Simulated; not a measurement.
A structure of zinc blende AlN, (110) cell, strained to SiC +1.0% (AlN held in this type, which need not be the stable form; held in plane at the lattice of SiC strained by +1 %) off equilibrium:

```
CELL_PARAMETERS angstrom
      3.12803     0.00000     0.00000
      0.00000     4.42358     0.00000
      0.00000     0.00000     3.09942
ATOMIC_POSITIONS crystal
  Al 0.00000 0.00000 0.00000
  N  0.50000 0.25000 0.00000
  Al 0.50000 0.50000 0.50000
  N  0.00000 0.75000 0.50000
```

These are PBE (plane waves to 420 eV, PAW) values and carry that method's errors. Spin–orbit coupling is left out. Its k-point mesh 10×7×10, Fermi–Dirac width 0.01 eV.

What forces act on the atoms (eV/Å, in the order given), and what is the pressure?


```tsv
atom	Fx	Fy	Fz
Al1	0.000	0.071	0.000
N2	0.000	-0.071	0.000
Al3	0.000	0.071	0.000
N4	0.000	-0.071	0.000
```

Pressure: -0.89 GPa.
